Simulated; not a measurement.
Method: PBE (plane waves to 420 eV, PAW).

Electrostatic potential energy of an electron, averaged over planes parallel to the surface, in eV from the Fermi level, for NH2 on the 1x1 (111) surface of fcc Ag, one in a 2x2 cell, started at the site 'top Ag':

(z (Å), V (eV)): (5.30, 4.46); (5.59, 4.46); (5.89, 4.46); (6.18, 4.46); (6.48, 4.45); (6.77, 4.44); (7.07, 4.41); (7.36, 4.35); (7.66, 4.23); (7.95, 3.97); (8.24, 3.41); (8.54, 2.19); (8.83, -0.97); (9.13, -6.19); (9.42, -10.52); (9.72, -11.93); (10.01, -9.91); (10.31, -5.30); (10.60, -0.57); (10.89, 1.00); (11.19, -1.04); (11.48, -5.95); (11.78, -10.38); (12.07, -12.06); (12.37, -10.31); (12.66, -5.82); (12.96, -0.93); (13.25, 0.99); (13.54, -0.79); (13.84, -5.62); (14.13, -10.16); (14.43, -12.03); (14.72, -10.46); (15.02, -6.09); (15.31, -1.15); (15.61, 1.00); (15.90, -0.56); (16.19, -5.25); (16.49, -9.87); (16.78, -11.94); (17.08, -10.57); (17.37, -6.29); (17.67, -1.17); (17.96, 1.53); (18.26, 1.47); (18.55, 1.13); (18.84, 1.38); (19.14, 1.63); (19.43, 2.74); (19.73, 3.52); (20.02, 3.75); (20.32, 3.84); (20.61, 3.88); (20.91, 3.89); (21.20, 3.90); (21.49, 3.90); (21.79, 3.90); (22.08, 3.90); (22.38, 3.90); (22.67, 3.90); (22.97, 3.90); (23.26, 3.90); (23.56, 3.90)

Model: 19-atom slab, 7.1 Å thick at the start under the adsorbate (thin: gaps and levels are the slab's own), 6x6x1 mesh, Fermi-Dirac 0.1 eV, dipole correction, 8 atoms held, the rest relaxed; start symmetry kept, larger cells not searched; spin-polarised, no spin-orbit, no U, no dispersion correction. The starting moment vanished. At the end it is bonded to Ag. In PBE it is, or lies within 0.03 eV of, the lowest of the starts that converged.

**Question.** The surface cell has an area of 29.81 Å². What dipole along the normal does the step between the two vacuum levels imply?

**Answer.** the top vacuum level lies 0.56 eV below the bottom one; p = −ε₀ A ΔV (ε₀ = 0.005526 e/(V·Å)) gives 0.09 e·Å a cell.
